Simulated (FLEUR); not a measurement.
FLEUR run on Na2Se (Fm-3m, 3 atoms in the cell): self-consistent single point.

Method: LDA (Perdew-Zunger), all-electron FLAPW (FLEUR), scalar-relativistic valence run with FLEUR.

```yaml
crystal:
  lattice:
    - [0.00000, 3.37977, 3.37977]
    - [3.37977, 0.00000, 3.37977]
    - [3.37977, 3.37977, 0.00000]
  atoms:
    - { symbol: Na, position: [0.25000, 0.25000, 0.25000] }
    - { symbol: Na, position: [0.75000, 0.75000, 0.75000] }
    - { symbol: Se, position: [0.00000, 0.00000, 0.00000] }
```

Reference input (self-consistent single point, DFT, PBEsol, all-electron FLAPW (FLEUR), scalar-relativistic valence): Kmax = 4 1/bohr; GmaxXC = 16 1/bohr; xcFunctional = PBEs; jspins = 1; l_soc = F; mode = hist; fermiSmearingEnergy = 0.00183747 Htr; mesh (inpgen div1-3) = 7 7 7; inpgen gamma flag = false; Gmax = 16 1/bohr; numbands = 0; maxIterBroyd = 99. This run's input differs from it in these lines:

```diff
@@ -15,3 +15,3 @@
 &comp jspins=1 /
-&exco xctyp='PBEs' /
+&exco xctyp='pz' /
 &kpt div1=7 div2=7 div3=7 /
@@ -28,3 +28,3 @@
       <coreElectrons ctail="T" frcor="F" kcrel="0" coretail_lmax="0"/>
-      <xcFunctional name="PBEs" relativisticCorrections="F"/>
+      <xcFunctional name="pz" relativisticCorrections="F"/>
       <magnetism jspins="1"/>
```

Output, abridged:

```
 Iteration:     1   Distance:       4.43920243 me/bohr^3
 Iteration:     2   Distance:       3.96437605 me/bohr^3
 Iteration:     3   Distance:       2.00432661 me/bohr^3
 Iteration:     4   Distance:       0.99397782 me/bohr^3
 Iteration:     5   Distance:       1.23565068 me/bohr^3
   [... 6 lines left out ...]
 Iteration:    12   Distance:       0.00021233 me/bohr^3
 Iteration:    13   Distance:       0.00002465 me/bohr^3
 Iteration:    14   Distance:       0.00001628 me/bohr^3
 Iteration:    15   Distance:       0.00000089 me/bohr^3
 Run finished successfully
 Stop message:
   Structural relaxation: Done

[file out, last iteration]
             iter=     16
[...]
          total density-effective poten   -4.3816882958E+03
          total charge density-energy d   -1.1213065294E+02
 Updated energy parameters for spin:           1
[...]
 fermi energy and band-weighting factors:
    0.467368    0.467368    0.482831

[...]
FERMIE:
          first approx. to ef    (T=0)  :   0.024572 htr   (energy of the highest occ. eigenvalue)
          number of occ. states  (T=0)  :        340
          first approx. to seigv (T=0)  : -33.994685 htr
          sum of weights of occ. states :  17.000000
          sum of semicore charge        :   0.000000 e
FERHIS:  Fermi-Energy by histogram:
          bandgap                     :   0.070668 htr
   [... lines left out ...]
          charge neutrality (T=0)     :   0.000000    (zero if the highest occ. eigenvalue is "entirely" occupied)
 Direct bandgap for spin            1 :    7.0667593882949936E-002  Htr
 ---->    free energy=                     -2750.6150265067 htr
   [... lines left out ...]
      extrapolation for T->0
 ---->    total electron energy=           -2750.6150265067 htr
 ***** TOTAL FORCES ON ATOMS *****
 TOTAL FORCE FOR ATOM TYPE=  1  X=  3.193   Y=  3.193   Z=  3.193
                       FX_TOT= 0.000000 FY_TOT= 0.000000 FZ_TOT= 0.000000
 TOTAL FORCE FOR ATOM TYPE=  2  X=  0.000   Y=  0.000   Z=  0.000
                       FX_TOT= 0.000000 FY_TOT= 0.000000 FZ_TOT= 0.000000
 Structural relaxation: Done
```

The run converged in 15 iterations. FLEUR gives forces in its relaxation mode, with a further iteration, so its stop message speaks of a relaxation. Against the reference run the gap on the mesh goes from 2.046 to 1.923 eV.

The starting cell comes from a database of computed structures (which also holds hypothetical and non-ambient phases and stackings), without a prior relaxation at this level. Values depend on the basis (sphere radii, cutoffs, local orbitals), which need not be converged.

Cost on one core of a shared machine: roughly 60 s.
